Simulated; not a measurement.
Seebeck coefficient (μV/K, mean over directions) of n-type FeS₂ (Pnnm) against carrier density, PBEsol, rigid bands. Computed gap 0.90 eV; densities at which minority carriers matter at this gap, or further valleys turn the trend, are left out. Conductivity mass 1.55 mₑ (harmonic mean over directions), N_c = 1.8e20 cm⁻³ at 300 K.

| electron density | 300 K | 500 K |
|---|---|---|
| 1e18 cm⁻³ | -678 | -774 |
| 3e18 cm⁻³ | -584 | (withheld) |
| 1e19 cm⁻³ | -480 | -576 |
| 3e19 cm⁻³ | -387 | (withheld) |
| 1e20 cm⁻³ | -288 | -381 |
| 3e20 cm⁻³ | (withheld) | -292 |
| 1e21 cm⁻³ | -142 | -204 |

Question: Fill in the missing entries.

Answer: 
- 3e18 cm⁻³, 500 K: -680
- 3e19 cm⁻³, 500 K: -482
- 3e20 cm⁻³, 300 K: -207

Rigid bands with a gap fixed in temperature, one relaxation time for all states, no polarons or phonon drag, and whether or not such doping can be reached. Spin-orbit coupling is left out.

Formula and space group known from diffraction (Crystallography Open Database), not checked to be the room-temperature form: FeS2 (Pnnm). Treated as nonmagnetic, magnetic states not searched for: FeS2 (Pnnm).
